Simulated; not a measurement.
Start of a relaxation of YSi2 (1 1 0) on Si0.75Ge0.25, ordered (1 1 1) (film strained to the substrate, started from cuts of the bulks and a machine-learned relaxation), prepared with a machine-learned potential:

```
CELL_PARAMETERS angstrom
      3.91212     0.00000     0.00845
     -3.91212     6.77616     0.00930
      2.99142    -2.18904    27.42632
ATOMIC_POSITIONS crystal
  Ge 0.13689 0.09720 0.08293
  Ge 0.39218 0.44422 0.19726
  Ge 0.65605 0.80237 0.31401
  Ge 0.94102 0.17676 0.43027
  Ge 0.22296 0.56078 0.55218
  Si 0.14592 0.59629 0.07842
  Si 0.82937 0.75428 0.04910
  Si 0.82136 0.25769 0.05090
  Si 0.38504 0.93977 0.19799
  Si 0.06226 0.09545 0.17056
  Si 0.07939 0.60615 0.16547
  Si 0.65760 0.30322 0.31354
  Si 0.33295 0.45666 0.28539
  Si 0.34120 0.96448 0.28443
  Si 0.93915 0.67468 0.43011
  Si 0.61418 0.82762 0.40188
  Si 0.62480 0.33683 0.39992
  Si 0.21901 0.05326 0.54391
  Si 0.89543 0.21084 0.51892
  Si 0.91111 0.71515 0.51661
  Y  0.97669 0.03763 0.64954
  Si 0.79711 0.35990 0.64167
  Si 0.15566 0.70171 0.63946
  Y  0.44830 0.56163 0.71600
  Si 0.27170 0.88691 0.71848
  Si 0.61998 0.23512 0.72001
  Y  0.90740 0.09154 0.79903
  Si 0.74146 0.42283 0.79832
  Si 0.08400 0.76809 0.79980
  Y  0.34885 0.60432 0.88332
  Si 0.17011 0.92435 0.88164
  Si 0.51945 0.27119 0.87522
  Y  0.81167 0.12175 0.94875
  Si 0.63060 0.44047 0.95320
  Si 0.95596 0.78447 0.96357
```

The numbers are results of PBE (plane waves to 420 eV, PAW), not measurements. Spin–orbit coupling is left out; the runs are not spin-polarised. Its k-point mesh 9×5×1, Fermi–Dirac width 0.05 eV.

Held fixed: cell quantities a, b, gamma; free forces relaxed under 0.04 eV/Å.

Task: What does it relax into, and how much energy is released?

Result: The energy falls by 0.886 eV, and the end has space group P1.

```
CELL_PARAMETERS angstrom
      3.91142    -0.00066    -0.07432
     -3.91263     6.77568    -0.05117
      2.41258    -2.76704    26.70164
ATOMIC_POSITIONS crystal
  Ge 0.02219 0.11529 0.07328
  Ge 0.35667 0.50712 0.19417
  Ge 0.68350 0.89792 0.31365
  Ge 0.02323 0.29006 0.43318
  Ge 0.34003 0.67463 0.55349
  Si 0.03443 0.62607 0.07593
  Si 0.68498 0.76061 0.04149
  Si 0.69667 0.28281 0.04354
  Si 0.34755 0.00776 0.19416
  Si 0.00846 0.15570 0.16455
  Si 0.02925 0.66413 0.16433
  Si 0.68923 0.39970 0.31401
  Si 0.35004 0.54618 0.28464
  Si 0.35620 0.05600 0.28333
  Si 0.01279 0.78906 0.43346
  Si 0.67709 0.93850 0.40449
  Si 0.69262 0.44557 0.40285
  Si 0.35292 0.18050 0.55582
  Si 0.00977 0.32043 0.52348
  Si 0.02575 0.83863 0.52282
  Y  0.91564 0.93003 0.64620
  Si 0.71936 0.24664 0.63504
  Si 0.07947 0.59455 0.64103
  Y  0.40916 0.45691 0.72313
  Si 0.24532 0.78833 0.71954
  Si 0.58704 0.13444 0.71709
  Y  0.89105 0.97226 0.79955
  Si 0.71403 0.29932 0.80117
  Si 0.05947 0.64405 0.79832
  Y  0.36597 0.48762 0.87616
  Si 0.18412 0.81116 0.88180
  Si 0.53626 0.15741 0.88030
  Y  0.85076 0.01494 0.95317
  Si 0.68367 0.35180 0.95900
  Si 0.01212 0.69950 0.96367
```
